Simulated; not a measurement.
The parent structure is La2O3 (space group P-3m1, No. 164).

```
CELL_PARAMETERS angstrom
      3.90615     0.00000     0.00000
     -1.95308     3.38283     0.00000
      0.00000     0.00000     6.03989
ATOMIC_POSITIONS crystal
  La 0.66667 0.33333 0.24537
  La 0.33333 0.66667 0.75463
  O  0.33333 0.66667 0.35398
  O  0.66667 0.33333 0.64602
  O  0.00000 0.00000 0.00000
```

Cartesian axes are those of the cell as printed.

The values are results of plane-wave PAW DFT at the PBEsol level (unnamed code 420 eV), no SOC, not measurements.

Base values:

- Band gap: 3.77 eV

Modification: a pure shear with ε_yz = ε_zy = -0.0147, atoms relaxed at fixed cell.

Estimate the effect on the band gap, energy relative to the base, stress and largest internal atomic displacement.

The band gap drops by 0.027 eV, from 3.77 eV to 3.75 eV; the energy rises by 2.8 meV/atom; the stress (xx, yy, zz, yz, xz, xy; compression positive) amounts to (-0.81, 0.94, 0.15, 1.92, 0.00, 0.00) GPa; the largest internal atomic displacement is 0.020 Å.

The cells carry an imposed strain or load. Stability against distortions was not tested. The base started in C2/m and relaxed to P-3m1 at this level.
